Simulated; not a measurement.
Structures of equal composition on the (0001) surface of wurtzite GaN (Ga plane on top): 2x2 Mg adatom at H3; 2x2 Mg adatom at T4. The slabs share one bottom face, and each structure is named by its start. These are constructed structures in small cells; real faces may alloy, dewet or reconstruct in larger ones, and not all known structures of the face are among them. Slabs of about 14 Å with all that they carry, Fermi-Dirac smearing of 0.025 eV. Bottom of the slabs: H caps. Relaxed from the named starts with such symmetry as they have, on meshes of like density; energies extrapolated to zero smearing; no spin-orbit coupling, no U. Spin-polarised runs, if any, are marked in brackets, and their order is one that fits the cell; the others ran without spin. Where a second, spin-polarised start was run, the lower counts.

Host crystal: wurtzite GaN, with a band gap (PBE, scalar-relativistic without spin-orbit coupling).

Method: r2SCAN, at the PBE geometry (plane waves to 500 eV, PAW).

Question: Order them by energy per 1x1 cell (lowest first) at the level r2SCAN, at the PBE geometry.

Answer: 2x2 Mg adatom at T4 (0.000 eV [spin, 1.0 μB a cell], a narrow gap of 0.07 eV by band count), 2x2 Mg adatom at H3 (0.022 eV [spin, 1.0 μB a cell], no gap over 0.04 eV on the mesh)
